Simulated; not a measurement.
Consider a 16-atom cell of (Mg,Cd)S started in the zinc blende structure, site fractions Mg 0.500, Cd 0.500, short-range order 0.00 among the nearest mixed sites (0 is random, a negative value favours unlike neighbours), space group R3m at the end, an ordered arrangement that its symmetry holds. Its start:

```yaml
crystal:
  lattice:
    - [0.00000, 5.82648, 5.82648]
    - [5.82648, 0.00000, 5.82648]
    - [5.82471, 5.82471, 0.00176]
  atoms:
    - { symbol: Mg, position: [0.99914, 0.99914, 0.00257] }
    - { symbol: Cd, position: [0.00153, 0.00153, 0.49542] }
    - { symbol: Mg, position: [0.99914, 0.49914, 0.00257] }
    - { symbol: Cd, position: [0.00153, 0.50153, 0.49542] }
    - { symbol: Mg, position: [0.49914, 0.99914, 0.00257] }
    - { symbol: Cd, position: [0.50153, 0.00153, 0.49542] }
    - { symbol: Mg, position: [0.49914, 0.49914, 0.00257] }
    - { symbol: Cd, position: [0.50153, 0.50153, 0.49542] }
    - { symbol: S, position: [0.12815, 0.12815, 0.11554] }
    - { symbol: S, position: [0.12118, 0.12118, 0.63647] }
    - { symbol: S, position: [0.12815, 0.62815, 0.11554] }
    - { symbol: S, position: [0.12118, 0.62118, 0.63647] }
    - { symbol: S, position: [0.62815, 0.12815, 0.11554] }
    - { symbol: S, position: [0.62118, 0.12118, 0.63647] }
    - { symbol: S, position: [0.62815, 0.62815, 0.11554] }
    - { symbol: S, position: [0.62118, 0.62118, 0.63647] }
```

The mixing enthalpy is taken against the end members in the zinc blende type (which need not be the stable form of MgS and CdS), relaxed in the same cell and mesh.

Level of theory: PBE (plane waves to 420 eV, PAW). Spin–orbit coupling is left out; PBE gaps are too small against experiment. Its k-point mesh 4×4×4, Fermi–Dirac width 0.01 eV.

**Question.** Predict the alloy's volume, bond lengths, mixing enthalpy and gap.

**Answer.** The volume per atom is 24.53 Å³, the Mg–S bonds (within 1.22 times the sum of covalent radii) comes out as 2.484 Å on average, from 2.461 to 2.492 (16) and the Cd–S bonds (within 1.22 times the sum of covalent radii) is 2.551 Å on average, from 2.548 to 2.557 (16). The mixing enthalpy per site of the mixed sublattice is 8 meV, the departure of the mean lattice parameter from Vegard's line is under 0.15 %, inside the noise of the relaxations and the PBE gap over the mesh and listed points off it is 1.86 eV.
